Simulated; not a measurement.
Step 5 of the relaxation of Mg on the Nb site in ferroelectric LiNbO3, charge −1: positions (Å) and forces (eV/Å). The numbers are results of PBE, PAW (plane waves to 420 eV), not measurements. 2×2×2 Γ-centred k-points, spin-polarised from a moment of 2 μB. The relaxation began from the geometry relaxed at the charge before, with small random moves.

```
120
Lattice="-5.1906 8.9903 0.0000 10.3811 0.0000 0.0000 0.0000 0.0000 -14.0147" Properties=species:S:1:pos:R:3:forces:R:3 pbc="T T T"
Li     0.0041     0.0076    -2.9919    0.0087   -0.0133   -0.0231
Li    -0.0010     0.0025    -9.9753    0.0036   -0.0018   -0.0174
Li     2.6460     1.4665    -5.4337    0.0036   -0.0245    0.0379
Li     2.6041     1.5113   -12.3682    0.0051    0.0075   -0.0183
Li     0.0065     2.9883    -0.7302    0.0035    0.0153   -0.0256
Li     0.0017     2.9525    -7.8031    0.0162   -0.0096    0.0097
Mg    -0.0111    -0.0012    -7.1524    0.0419   -0.0348    0.0760
Nb     0.0034     0.0054   -13.9990   -0.0134   -0.0049   -0.1013
Nb     2.6159     1.5106    -2.3284   -0.0727   -0.1310   -0.1200
Nb     2.5872     1.4799    -9.3126   -0.0107    0.1094   -0.0011
Nb     0.1253     2.8132    -4.8356    0.0205    0.1312    0.1688
Nb    -0.0036     2.9987   -11.6619    0.0081    0.0091   -0.0885
O      1.9875     0.0062    -3.7808    0.0314    0.0455    0.0513
O      3.2521     0.0526   -10.8015   -0.0014    0.0073   -0.0008
O      1.6335     0.1576    -8.4925   -0.0477   -0.0706    0.0494
O      3.6237     0.1657    -1.4543    0.0457    0.0058    0.0374
O      0.9540     1.2732    -1.4533    0.0127   -0.0077    0.0298
O      4.2628     1.2932    -8.4435   -0.0015    0.0096   -0.0398
O     -0.6420     1.5454   -13.1273   -0.0053   -0.0040    0.0096
O      0.7122     1.5885    -6.0749    0.0061   -0.0237   -0.0482
O      1.0086     1.6796   -10.7876    0.0152   -0.0089    0.0066
O      4.1936     1.6627    -3.7814    0.0534    0.0400   -0.0140
O      1.6910     2.7886    -3.7475   -0.0562   -0.0029   -0.0422
O      3.5361     2.8002   -10.8009   -0.0222   -0.0036    0.0082
O      1.9416     3.0453    -8.4450   -0.0029   -0.0745   -0.0635
O      3.2587     3.0227    -1.4221    0.0038    0.0248    0.0309
O     -1.5812     3.1771    -6.1201   -0.0074   -0.0454   -0.0128
O      1.5838     3.1726   -13.1238   -0.0425   -0.0380    0.0563
O     -0.9418     4.2910   -13.1133    0.0287   -0.0010    0.0389
O      0.9287     4.3292    -6.0940    0.0748   -0.0189   -0.0698
Li     5.2179     0.0309    -3.0292   -0.0139   -0.0583   -0.0120
Li     5.2001     0.0180   -10.0641    0.0130    0.0028    0.0065
Li     7.7948     1.5376    -5.4320    0.0078    0.0141    0.0198
Li     7.7740     1.5132   -12.3828   -0.0026   -0.0070   -0.0130
Li     5.2040     3.0047    -0.6852   -0.0077   -0.0011   -0.0116
Li     5.1879     2.9983    -7.7559    0.0032    0.0028    0.0212
Nb     5.1907     0.0065    -7.0095    0.0278   -0.0096    0.1338
Nb     5.1911     0.0092   -13.9955   -0.0383   -0.0955   -0.1417
Nb     7.7814     1.5200    -2.3251    0.0797   -0.0402   -0.1081
Nb     7.8082     1.5020    -9.3228   -0.0660   -0.0853    0.0920
Nb     5.1943     3.0027    -4.6673   -0.0357   -0.0266    0.0824
Nb     5.1924     3.0030   -11.6556   -0.0050   -0.0271   -0.1022
O      7.1193     0.0863    -3.7488   -0.0057    0.0692    0.0300
O      8.4259     0.0381   -10.7890    0.0095    0.0023   -0.0017
O      6.7705     0.1652    -8.4501    0.0530    0.0674   -0.0774
O      8.8074     0.1954    -1.4501   -0.0143    0.0170    0.0290
O      6.1376     1.3083    -1.4310   -0.0021    0.0143    0.0360
O      9.4312     1.3351    -8.4956    0.0120    0.0040   -0.0046
O      4.5453     1.5483   -13.1322   -0.0180    0.0330    0.0406
O      5.8348     1.5384    -6.1116   -0.0078   -0.0102   -0.0271
O      6.1925     1.6671   -10.8024    0.0154   -0.0149   -0.0040
O      9.3721     1.7136    -3.7788   -0.0355   -0.0145    0.0625
O      6.8395     2.8106    -3.7732   -0.0169    0.0082    0.0059
O      8.7150     2.7913   -10.8011    0.0115    0.0261   -0.0331
O      7.1326     3.0458    -8.4503   -0.0179   -0.0069   -0.0416
O      8.4340     3.0622    -1.4457   -0.0136    0.0115    0.0263
O      3.5970     3.1687    -6.1127    0.0202    0.0052   -0.0139
O      6.7756     3.1788   -13.1347   -0.0070   -0.0110    0.0354
O      4.2476     4.2982   -13.1286    0.0450   -0.0188    0.0429
O      6.1316     4.2737    -6.1166    0.0368    0.0221   -0.0403
Li    -2.5937     4.5115    -3.0559    0.0384    0.0316   -0.0228
Li    -2.6157     4.5040   -10.0621   -0.0046    0.0049    0.0004
Li     0.0067     6.0099    -5.4973    0.0031    0.0083    0.0274
Li    -0.0017     6.0016   -12.3841    0.0003   -0.0034   -0.0176
Li    -2.5965     7.5031    -0.7189    0.0140   -0.0168   -0.0443
Li    -2.6453     7.4900    -7.7911   -0.0085    0.0178    0.0077
Nb    -2.5932     4.4812    -7.0133   -0.0308    0.0576    0.1388
Nb    -2.5883     4.5122   -13.9987    0.0180   -0.0025   -0.1416
Nb     0.0130     6.0029    -2.3062   -0.0773    0.0296   -0.2046
Nb    -0.0015     5.9962    -9.3274    0.0060    0.0232   -0.0127
Nb    -2.8092     7.4699    -4.8321    0.0852    0.0487    0.2026
Nb    -2.5972     7.5009   -11.6594    0.0329   -0.0118   -0.0944
O     -0.6429     4.5306    -3.7255   -0.0368    0.0142    0.0036
O      0.6419     4.5369   -10.7857    0.0009    0.0112    0.0088
O     -1.0080     4.6611    -8.4604    0.0104   -0.0110   -0.0266
O      1.0138     4.6471    -1.4461    0.0794   -0.0879    0.0683
O     -1.6583     5.8021    -1.4157   -0.0661   -0.0068    0.0776
O      1.6457     5.7917    -8.4466    0.0064    0.0137   -0.0356
O     -3.2402     6.0446   -13.1161   -0.0168    0.0369    0.0420
O     -1.9168     6.0136    -6.1347   -0.0338   -0.0748   -0.0610
O     -1.5838     6.1724   -10.7858   -0.0136    0.0084   -0.0096
O      1.4944     6.2195    -3.7875   -0.0517    0.0513    0.0137
O     -0.9466     7.1135    -3.8018    0.1746   -0.0582    0.0581
O      0.9422     7.2833   -10.7861   -0.0259   -0.0163    0.0184
O     -0.6572     7.5270    -8.4506    0.0011   -0.0091   -0.0447
O      0.6545     7.5504    -1.4321    0.0223    0.1050    0.0883
O     -4.1543     7.5559    -6.0865   -0.0885    0.0717   -0.0947
O     -1.0074     7.6711   -13.1194   -0.0053    0.0096    0.0437
O     -3.5336     8.7863   -13.1265    0.0187   -0.0091    0.0326
O     -1.6316     8.7754    -6.1009   -0.0504   -0.0421   -0.0068
Li     2.5700     4.5002    -3.0932   -0.0180   -0.0007    0.0033
Li     2.6012     4.4740   -10.0609   -0.0112   -0.0007    0.0062
Li     5.1555     5.9644    -5.4447   -0.0649    0.0118    0.0383
Li     5.1932     5.9860   -12.3712    0.0057    0.0060   -0.0169
Li     2.6064     7.5056    -0.7159   -0.0230   -0.0074   -0.0434
Li     2.6345     7.5497    -7.7565    0.0054   -0.0256    0.0024
Nb     2.5959     4.4985    -7.0038   -0.0700    0.0039    0.1751
Nb     2.5968     4.4987   -13.9977   -0.0171    0.0543   -0.1934
Nb     5.1833     5.9822    -2.3241   -0.0245    0.0875   -0.1525
Nb     5.1709     6.0105    -9.3126    0.0136    0.0000   -0.0410
Nb     2.6736     7.6903    -4.8083    0.0575   -0.1005    0.1024
Nb     2.5962     7.4926   -11.6616    0.0106   -0.0072   -0.1164
O      4.5285     4.5298    -3.7844   -0.0064   -0.0485    0.0033
O      5.8437     4.5380   -10.8030    0.0071    0.0440    0.0271
O      4.1684     4.6559    -8.4429    0.0132   -0.0049   -0.0415
O      6.1843     4.6693    -1.4272    0.0187   -0.0373    0.0461
O      3.5145     5.7758    -1.4560   -0.0196   -0.0358    0.0711
O      6.8411     5.7749    -8.4515    0.0382    0.0282   -0.0207
O      1.9476     6.0367   -13.1238   -0.0084    0.0247    0.0460
O      3.2259     6.0188    -6.1110    0.0291    0.0179    0.0071
O      3.6005     6.1528   -10.8029    0.0203    0.0039    0.0019
O      6.7494     6.1308    -3.7547   -0.0018    0.0156    0.0074
O      4.2006     7.2657    -3.7645    0.0058   -0.0355    0.0130
O      6.1381     7.2859   -10.7857   -0.0408   -0.0108    0.0253
O      4.5122     7.5065    -8.4933   -0.0347   -0.0054    0.0050
O      5.8180     7.5302    -1.4487   -0.0133    0.0347    0.0511
O      0.9820     7.6447    -6.1210   -0.0247    0.0441   -0.0512
O      4.1806     7.6677   -13.1288   -0.0118    0.0000    0.0271
O      1.6564     8.7835   -13.1215    0.0424   -0.0014    0.0469
O      3.4443     8.7956    -6.0774   -0.0046   -0.0075   -0.0006
```

The cell's energy here lies 0.039 eV above the relaxed end, reached after 13 steps.
